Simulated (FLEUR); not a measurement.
A self-consistent single point of AlAs (F-43m, 2 atoms in the cell) with FLEUR.

Method: PBE, all-electron FLAPW (FLEUR), scalar-relativistic valence with spin-orbit coupling in second variation (FLEUR).

```xyz
2
Lattice="0.0000 2.8271 2.8271 2.8271 0.0000 2.8271 2.8271 2.8271 0.0000" Properties=species:S:1:pos:R:3 pbc="T T T"
Al     0.0000     0.0000     0.0000
As     4.2407     4.2407     4.2407
```

Reference input (self-consistent single point, DFT, PBE, all-electron FLAPW (FLEUR), scalar-relativistic valence): Kmax = 3.9 1/bohr; GmaxXC = 11.7 1/bohr; xcFunctional = pbe; jspins = 1; l_soc = F; mode = hist; fermiSmearingEnergy = 0.0001 Htr; mesh (inpgen div1-3) = 10 10 10; inpgen gamma flag = true; Gmax = 11.7 1/bohr; numbands = 0; maxIterBroyd = 40. This run's input differs from it in these lines:

```diff
@@ -15,2 +15,3 @@
 &kpt div1=10 div2=10 div3=10 gamma=t /
+&soc 0.0 0.0 /
 &end /
@@ -28,5 +29,5 @@
       <magnetism jspins="1"/>
-      <soc l_soc="F" theta="0.0" phi="0.0" spav="F"/>
+      <soc l_soc="T" theta="0.0" phi="0.0" spav="F"/>
       <expertModes spex="0" secvar="F"/>
-      <geometryOptimization l_f="T" forcealpha="1.0" forcemix="BFGS" epsdisp="0.00001" epsforce="0.00001"/>
+      <geometryOptimization l_f="F" forcealpha="1.0" forcemix="BFGS" epsdisp="0.00001" epsforce="0.00001"/>
       <ldaU l_linMix="F" mixParam="0.05" spinf="1.0"/>
```

Output (repeated stretches shortened):

```
 Iteration:     1   Distance:       6.16387804 me/bohr^3
 Iteration:     2   Distance:       5.76519349 me/bohr^3
 Iteration:     3   Distance:       2.28695627 me/bohr^3
 Iteration:     4   Distance:       1.03387988 me/bohr^3
 Iteration:     5   Distance:       0.93452523 me/bohr^3
   [... 7 lines left out ...]
 Iteration:    13   Distance:       0.00016105 me/bohr^3
 Iteration:    14   Distance:       0.00002391 me/bohr^3
 Iteration:    15   Distance:       0.00001415 me/bohr^3
 Iteration:    16   Distance:       0.00000086 me/bohr^3
 Run finished successfully
 Stop message:
   all done

[file out, last iteration]
             iter=     16
[...]
          total density-effective poten   -3.9907630550E+03
          total charge density-energy d   -1.0252449402E+02
 Updated energy parameters for spin:           1
[...]
 fermi energy and band-weighting factors:
   [... 5 lines left out ...]

[...]
FERMIE:
          first approx. to ef    (T=0)  :   0.182437 htr   (energy of the highest occ. eigenvalue)
          number of occ. states  (T=0)  :       4608
          first approx. to seigv (T=0)  : -21.629878 htr
          sum of weights of occ. states :  18.000000
          sum of semicore charge        :   0.000000 e
FERHIS:  Fermi-Energy by histogram:
          bandgap                     :   0.069555 htr
   [... lines left out ...]
          charge neutrality (T=0)     :   0.000000    (zero if the highest occ. eigenvalue is "entirely" occupied)
 Direct bandgap for spin            1 :    7.1032203194797694E-002  Htr
 ---->    free energy=                     -2503.9367559351 htr
   [... lines left out ...]
 TOTAL FORCE FOR ATOM TYPE=  2  X= -2.671   Y= -2.671   Z= -2.671
                       FX_TOT= 0.000000 FY_TOT= 0.000000 FZ_TOT= 0.000000
No new postions, force convergence required= 0.00001; max force distance= 0.00000
---->    distance of charge densities for spin  1                 it=   16:     0.000001 me/bohr**3
GENERALIZED ANDERSON MIXING: alpha=   0.05000 History-length=15
     ******* it= 16  is completed********
```

The run converged in 16 iterations. 

The starting cell comes from a database of computed structures (which also holds hypothetical and non-ambient phases and stackings), without a prior relaxation at this level. Its lattice was rescaled by a random factor within 2.5 % of one. Values depend on the basis (sphere radii, cutoffs, local orbitals), which need not be converged.

These are the values that this program gave, and no reference: the default basis lacks the next d shell.

Cost on one core of a shared machine: roughly 5 min.
